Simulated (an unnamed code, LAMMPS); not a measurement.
Crystalline Al, 864 atoms, one frame of classical dynamics at 600 K, cell scaled from the potential's lattice parameter to the PBE one and held. Cell 24.25 × 24.25 × 24.25 Å, Al864, 864 atoms. Prepared with Mendelev's EAM (Al_mm.eam.fs) run with LAMMPS: 30 ps at 600 K at fixed volume, last frame. The 60 atoms nearest one atom, with forces from PBE, support functions at accuracy medium on the grid of 420 eV run with the unnamed code on the whole cell:

```json
[
 {"x (Å)": "0.000", "y": "0.000", "z": "0.000", "Fx (eV/Å)": "-0.39", "Fy": "0.60", "Fz": "0.02"},
 {"x (Å)": "1.805", "y": "-1.965", "z": "0.130", "Fx (eV/Å)": "1.77", "Fy": "0.48", "Fz": "-0.46"},
 {"x (Å)": "1.817", "y": "-0.220", "z": "-1.957", "Fx (eV/Å)": "1.09", "Fy": "1.53", "Fz": "0.20"},
 {"x (Å)": "0.046", "y": "-1.806", "z": "2.057", "Fx (eV/Å)": "-0.35", "Fy": "-0.32", "Fz": "0.62"},
 {"x (Å)": "-1.910", "y": "0.010", "z": "-1.997", "Fx (eV/Å)": "-0.43", "Fy": "0.70", "Fz": "-0.36"},
 {"x (Å)": "0.106", "y": "2.232", "z": "1.656", "Fx (eV/Å)": "-0.23", "Fy": "-1.00", "Fz": "1.08"},
 {"x (Å)": "-2.059", "y": "-0.027", "z": "1.984", "Fx (eV/Å)": "0.09", "Fy": "0.32", "Fz": "-0.04"},
 {"x (Å)": "-1.991", "y": "-2.046", "z": "-0.212", "Fx (eV/Å)": "-0.09", "Fy": "0.66", "Fz": "0.65"},
 {"x (Å)": "2.177", "y": "0.036", "z": "1.998", "Fx (eV/Å)": "-0.65", "Fy": "0.66", "Fz": "-0.71"},
 {"x (Å)": "2.221", "y": "1.952", "z": "-0.139", "Fx (eV/Å)": "-0.30", "Fy": "0.31", "Fz": "-0.31"},
 {"x (Å)": "-0.019", "y": "-1.792", "z": "-2.374", "Fx (eV/Å)": "-0.67", "Fy": "-1.22", "Fz": "0.75"},
 {"x (Å)": "-0.120", "y": "2.241", "z": "-1.989", "Fx (eV/Å)": "0.33", "Fy": "-0.78", "Fz": "-0.33"},
 {"x (Å)": "-2.241", "y": "2.281", "z": "0.083", "Fx (eV/Å)": "1.02", "Fy": "-1.12", "Fz": "-0.84"},
 {"x (Å)": "0.185", "y": "-3.777", "z": "0.116", "Fx (eV/Å)": "-0.92", "Fy": "-0.86", "Fz": "-0.83"},
 {"x (Å)": "-3.984", "y": "0.173", "z": "-0.063", "Fx (eV/Å)": "0.03", "Fy": "-0.59", "Fz": "0.12"},
 {"x (Å)": "-0.011", "y": "0.296", "z": "4.039", "Fx (eV/Å)": "-0.05", "Fy": "-0.82", "Fz": "-0.27"},
 {"x (Å)": "0.218", "y": "4.083", "z": "-0.112", "Fx (eV/Å)": "0.08", "Fy": "0.58", "Fz": "-0.36"},
 {"x (Å)": "4.099", "y": "0.012", "z": "-0.131", "Fx (eV/Å)": "0.01", "Fy": "0.54", "Fz": "0.51"},
 {"x (Å)": "0.328", "y": "0.112", "z": "-4.263", "Fx (eV/Å)": "-1.15", "Fy": "-0.07", "Fz": "0.00"},
 {"x (Å)": "-1.829", "y": "-3.905", "z": "-1.989", "Fx (eV/Å)": "-0.57", "Fy": "-0.36", "Fz": "-0.27"},
 {"x (Å)": "-2.205", "y": "-3.783", "z": "1.838", "Fx (eV/Å)": "0.67", "Fy": "-0.16", "Fz": "0.24"},
 {"x (Å)": "2.224", "y": "-1.687", "z": "3.866", "Fx (eV/Å)": "-0.50", "Fy": "-1.40", "Fz": "0.81"},
 {"x (Å)": "4.016", "y": "-1.865", "z": "-1.872", "Fx (eV/Å)": "0.31", "Fy": "-0.71", "Fz": "-0.40"},
 {"x (Å)": "2.048", "y": "2.029", "z": "-3.872", "Fx (eV/Å)": "-0.18", "Fy": "0.84", "Fz": "-0.21"},
 {"x (Å)": "-1.958", "y": "4.040", "z": "1.830", "Fx (eV/Å)": "-0.51", "Fy": "0.21", "Fz": "0.93"},
 {"x (Å)": "-2.070", "y": "-1.947", "z": "3.950", "Fx (eV/Å)": "0.26", "Fy": "0.70", "Fz": "0.32"},
 {"x (Å)": "2.001", "y": "1.968", "z": "3.994", "Fx (eV/Å)": "-0.61", "Fy": "1.03", "Fz": "-0.73"},
 {"x (Å)": "2.169", "y": "3.948", "z": "1.884", "Fx (eV/Å)": "0.34", "Fy": "0.68", "Fz": "0.12"},
 {"x (Å)": "-1.825", "y": "2.204", "z": "3.966", "Fx (eV/Å)": "-0.07", "Fy": "0.20", "Fz": "0.06"},
 {"x (Å)": "-3.905", "y": "2.063", "z": "2.138", "Fx (eV/Å)": "-0.45", "Fy": "-0.10", "Fz": "0.08"},
 {"x (Å)": "2.054", "y": "-1.940", "z": "-4.028", "Fx (eV/Å)": "-0.02", "Fy": "-0.77", "Fz": "-0.67"},
 {"x (Å)": "-3.976", "y": "-1.944", "z": "-2.156", "Fx (eV/Å)": "-0.09", "Fy": "0.17", "Fz": "0.02"},
 {"x (Å)": "-4.011", "y": "2.151", "z": "-1.914", "Fx (eV/Å)": "0.61", "Fy": "-0.27", "Fz": "-1.05"},
 {"x (Å)": "4.062", "y": "2.028", "z": "1.956", "Fx (eV/Å)": "-0.03", "Fy": "0.57", "Fz": "-0.13"},
 {"x (Å)": "2.274", "y": "-3.894", "z": "-2.037", "Fx (eV/Å)": "-1.00", "Fy": "-0.31", "Fz": "0.38"},
 {"x (Å)": "-4.238", "y": "-1.890", "z": "1.765", "Fx (eV/Å)": "0.43", "Fy": "-0.40", "Fz": "0.36"},
 {"x (Å)": "-1.941", "y": "1.813", "z": "-4.196", "Fx (eV/Å)": "0.14", "Fy": "0.55", "Fz": "0.56"},
 {"x (Å)": "4.192", "y": "-1.783", "z": "1.988", "Fx (eV/Å)": "0.43", "Fy": "-0.34", "Fz": "-0.47"},
 {"x (Å)": "-1.844", "y": "4.265", "z": "-1.871", "Fx (eV/Å)": "-0.57", "Fy": "-0.37", "Fz": "-0.58"},
 {"x (Å)": "-1.960", "y": "-1.875", "z": "-4.242", "Fx (eV/Å)": "-0.16", "Fy": "-0.06", "Fz": "0.07"},
 {"x (Å)": "2.349", "y": "-4.086", "z": "1.930", "Fx (eV/Å)": "-0.72", "Fy": "0.60", "Fz": "0.67"},
 {"x (Å)": "2.165", "y": "4.151", "z": "-2.090", "Fx (eV/Å)": "0.30", "Fy": "-0.20", "Fz": "1.08"},
 {"x (Å)": "4.201", "y": "2.170", "z": "-2.126", "Fx (eV/Å)": "-0.13", "Fy": "0.22", "Fz": "0.21"},
 {"x (Å)": "3.700", "y": "0.082", "z": "-3.991", "Fx (eV/Å)": "1.10", "Fy": "0.05", "Fz": "-0.28"},
 {"x (Å)": "-0.194", "y": "-3.883", "z": "4.039", "Fx (eV/Å)": "0.69", "Fy": "0.06", "Fz": "-0.04"},
 {"x (Å)": "0.028", "y": "-3.994", "z": "-3.958", "Fx (eV/Å)": "-0.04", "Fy": "0.54", "Fz": "-0.64"},
 {"x (Å)": "3.985", "y": "0.296", "z": "4.022", "Fx (eV/Å)": "0.66", "Fy": "-0.47", "Fz": "-0.38"},
 {"x (Å)": "-4.163", "y": "-4.004", "z": "-0.186", "Fx (eV/Å)": "0.78", "Fy": "0.26", "Fz": "-0.05"},
 {"x (Å)": "-4.072", "y": "0.101", "z": "-4.108", "Fx (eV/Å)": "0.45", "Fy": "-0.51", "Fz": "0.40"},
 {"x (Å)": "4.149", "y": "-4.044", "z": "0.020", "Fx (eV/Å)": "0.20", "Fy": "0.64", "Fz": "-0.44"},
 {"x (Å)": "-4.107", "y": "-0.025", "z": "4.089", "Fx (eV/Å)": "0.28", "Fy": "0.30", "Fz": "-0.19"},
 {"x (Å)": "-4.405", "y": "3.805", "z": "0.044", "Fx (eV/Å)": "1.18", "Fy": "1.17", "Fz": "0.68"},
 {"x (Å)": "0.281", "y": "4.374", "z": "3.927", "Fx (eV/Å)": "-0.73", "Fy": "-1.45", "Fz": "0.66"},
 {"x (Å)": "0.351", "y": "4.322", "z": "-3.992", "Fx (eV/Å)": "-1.76", "Fy": "-0.49", "Fz": "0.81"},
 {"x (Å)": "-0.032", "y": "-5.719", "z": "1.789", "Fx (eV/Å)": "-0.06", "Fy": "-0.70", "Fz": "0.76"},
 {"x (Å)": "4.329", "y": "4.233", "z": "-0.073", "Fx (eV/Å)": "-0.74", "Fy": "-0.45", "Fz": "0.32"},
 {"x (Å)": "-0.038", "y": "5.757", "z": "1.965", "Fx (eV/Å)": "0.52", "Fy": "1.88", "Fz": "-0.79"},
 {"x (Å)": "-0.084", "y": "-5.871", "z": "-2.182", "Fx (eV/Å)": "0.38", "Fy": "-0.58", "Fz": "0.63"},
 {"x (Å)": "5.825", "y": "0.123", "z": "-2.326", "Fx (eV/Å)": "1.14", "Fy": "0.22", "Fz": "0.32"},
 {"x (Å)": "0.341", "y": "-1.810", "z": "6.006", "Fx (eV/Å)": "-0.91", "Fy": "-0.77", "Fz": "-0.20"}
]
```
